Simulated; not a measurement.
One hop of N vacancy in wurtzite GaN, charge +3 (a nearby N jumps into the vacancy, from the lowest site run), by climbing-image NEB in supercells of different size; both cells use the same 2×2×2 division, so k-points lie closer together in the larger one. All values below come from PBE, PAW (plane waves to 420 eV). Static nuclei, no finite-size correction. Saddle orders were checked for a part of the study's bands only and are not shown. Vacancies start on their lattice site; split forms were not set up. Charge states are imposed.

```json
[
 {"Cell and mesh": "72 sites, 2×2×2 shifted along c, single points at the band's geometries", "Hop (Å)": "3.21", "Neighbours at the saddle": "Ga at 1.86, 2 Ga at 2.26 Å", "Barrier (eV)": "2.49"},
 {"Cell and mesh": "192 sites, 2×2×2 shifted along c, single points at the band's geometries", "Hop (Å)": "3.23", "Neighbours at the saddle": "Ga at 1.85, 2 Ga at 2.27 Å", "Barrier (eV)": "(withheld)"}
]
```

### Question
Complete the blanks.

### Answer

- 192 sites, 2×2×2 shifted along c, single points at the band's geometries, Barrier (eV): 2.38

From the smallest to the largest cell the barrier changes by -0.11 eV.
